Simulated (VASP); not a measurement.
**NaI: energy against strain**

NaI (rock salt, Fm-3m, 32.707 Å³/atom and stress up to 0.07 GPa in the relaxed cell, cube axes along x, y and z) under an equal strain ε along x and y, with z held. PBEsol in VASP (plane waves, PAW), 480 eV, 8×8×8 Γ-centred mesh, Gaussian smearing 0.05 eV; ions are relaxed, or left where forces stay under 0.02 eV/Å, within the symmetry of each cell.

Here s stands for strain and y for E less E0.

```csv
strain (%),E less E0 (meV/atom)
-1.50,2.80
-1.00,1.36
-0.50,0.43
0.00,0.00
0.50,0.01
1.00,0.47
1.50,1.31
3.00,?
```

Fit y of the 7 rows that show it with a parabola. Least squares gives y = -0.004 - 0.4764·s + 0.9157·s². Residuals (row less fit): 0.029, -0.028, -0.033, 0.004, 0.023, 0.035, -0.032; standard error 0.037 (degrees of freedom: 4). Twice the quadratic coefficient over the volume, 2 × 0.9157 meV × 10⁴ × 0.1602 / 32.707 Å³, is the elastic constants 2(C11 + C12) = 90 ± 2 GPa (± standard error of the fit, which holds the terms cut off).

**Question.** Estimate the missing y (s = 3.00); what did the run itself give?

**Answer.** y = -0.004 - 0.4764 × 3.0 + 0.9157 × 3.0² = 6.808 meV/atom. The calculation gives 6.00 meV/atom, 0.808 meV/atom below the prediction (13.5 % of the range of y in the table). The row lies outside the fitted rows, so this is an extrapolation. From the scatter of the fitted rows alone, a prediction at this place has a standard error of 0.142 meV/atom, so the miss is 5.7 times that.

A polynomial of degree 3 through the 12 other runs of the series gives 5.97 there, so most of the miss is curvature that the fit leaves out. Spin-orbit coupling is left out, which can shift these values for the heavy elements here. Rows are the converged runs of the series near zero and its far end, less any whose ions stayed unrelaxed beside relaxed ones; series whose fitted rows scatter by over a few per cent of the range, as at a crossing or softening among them, aren't shown in this form. Most that stay on the fit to the last digits aren't either.
